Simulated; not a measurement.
Unnamed-code run on RbAlF4 (P4/mbm, 12 atoms in the cell): self-consistent single point.

Level of theory: LDA (PW92), default PAW files made with PBE (plane waves; the unnamed code).

```
RbAlF4
1.0
    5.13750     0.00000     0.00000
    0.00000     5.13750     0.00000
    0.00000     0.00000     6.29120
Rb Al F
2 2 8
Direct
  0.00000   0.50000   0.50000
  0.50000   0.00000   0.50000
  0.00000   0.00000   0.00000
  0.50000   0.50000   0.00000
  0.28010   0.21990   0.00000
  0.78010   0.28010   0.00000
  0.71990   0.78010   0.00000
  0.21990   0.71990   0.00000
  0.00000   0.00000   0.27710
  0.50000   0.50000   0.72290
  0.00000   0.00000   0.72290
  0.50000   0.50000   0.27710
```

Reference input (self-consistent single point, DFT, LDA (PW92), plane waves, default PAW files made with PBE): basis.ecutwfc = 420 eV; kpoints.mp_grid.grid = 7 7 5; hamiltonian.xc = lda; hamiltonian.pseudopotentials = {kind: paw} (the program's default PAW files); scf.occupations.method = methfessel_paxton; scf.occupations.width = 0.1 eV. This run's input differs from it in these lines:

Unnamed-code input:
```diff
@@ -20,3 +20,3 @@
 basis:
-  ecutwfc: 420.0
+  ecutwfc: 170.0
 kpoints:
```

Output (repeated stretches shortened):

```
SCF iter   1: F=—  HF=-13591.094179 eV  |F-HF|=—  |Δ(HF+E_count)|=         —  Δρ=3.58e-1  dr2=8.54e1  ethr=1.77e-3  ⟨swp⟩=7.9  Hψ=7288  notcnv=0  defer=20
all-band conjugate gradients solve this SCF's bands
preconditioner: auto → Resta (q_TF=auto, 2.416 Å⁻¹)
SCF iter   2: F=—  HF=-13555.113637 eV  |F-HF|=—  |Δ(HF+E_count)|=    3.60e1  S|Δr|=    0.00e0  Δρ=9.79e-2  dr2=3.50e0  ethr=1.77e-3  ⟨swp⟩=3.9  Hψ=4517  notcnv=0  defer=145
   [... lines left out ...]
SCF iter   7: F=—  HF=-13553.153675 eV  |F-HF|=—  |Δ(HF+E_count)|=   2.59e-5  S|Δr|=    0.00e0  Δρ=3.58e-5  dr2=2.86e-6  ethr=1.38e-7  ⟨swp⟩=2.0  Hψ=2367  notcnv=0  defer=145
SCF iter   8: F=—  HF=-13553.153675 eV  |F-HF|=—  |Δ(HF+E_count)|=   8.48e-8  S|Δr|=    0.00e0  Δρ=6.20e-6  dr2=1.46e-7  ethr=3.58e-9  ⟨swp⟩=2.5  Hψ=2253  notcnv=0  defer=145
SCF iter   9: F=-13553.153675 eV  HF=-13553.153675 eV  |F-HF|=1.25e-9  |Δ(HF+E_count)|=   6.34e-8  S|Δr|=    0.00e0  Δρ=8.70e-7  dr2=2.38e-9  ethr=1.25e-10  ⟨swp⟩=11.7  Hψ=6584  notcnv=0
SCF 1 converged in 9 iterations: F = -13553.153675 eV  dr2 = 2.38e-9
Stability not checked (fill_not_monotonic)
Free energy (F): -13553.153675 eV
Internal energy: -13553.153675 eV  (E = F + TS)
E sigma→0 (E₀):  -13553.153675 eV
Fermi energy:    4.917880 eV
--- Forces (eV/Å), atoms counted from 1 ---
  atom   1  Rb    -0.00000000     0.00000000     0.00000000
  atom   2  Rb    -0.00000000    -0.00000000     0.00000000
  atom   3  Al     0.00000000    -0.00000000     0.00000000
  atom   4  Al     0.00000000     0.00000000     0.00000000
  atom   5  F     -0.22989416     0.22989416     0.00000000
   [... lines left out ...]
  atom  12  F      0.00000000     0.00000000    -2.68900049
--- Stress (GPa, compression-positive) ---
      -15.299840       0.000000       0.000000
        0.000000     -15.299840       0.000000
        0.000000       0.000000     -21.082468
  P = ⅓ Tr σ = -17.2274 GPa (-172.274 kbar)
  The stress holds the Pulay correction. Without it, at fixed plane waves, as pw.x and ABINIT print it: P = -459.0538 GPa
```

The run converged in 9 iterations. Against the reference run the free energy goes up by 15.2 eV/atom, the pressure goes from -2.49 to -17.23 GPa, the largest force goes from 0.363 to 2.689 eV/Å and the gap on the mesh goes from 6.897 to 6.441 eV.

The starting cell comes from a database of published, mostly measured structures (it also holds non-ambient and calculated ones), without a prior relaxation at this level. The forces above 1 eV/Å come from the low cutoff, not from the geometry: at 420 eV the largest is 0.363 eV/Å. The unnamed code's pressure includes its estimate of the finite-basis (Pulay) stress. Without the estimate this run gives -459.05 GPa. The cutoff lies below the one recommended for these files.
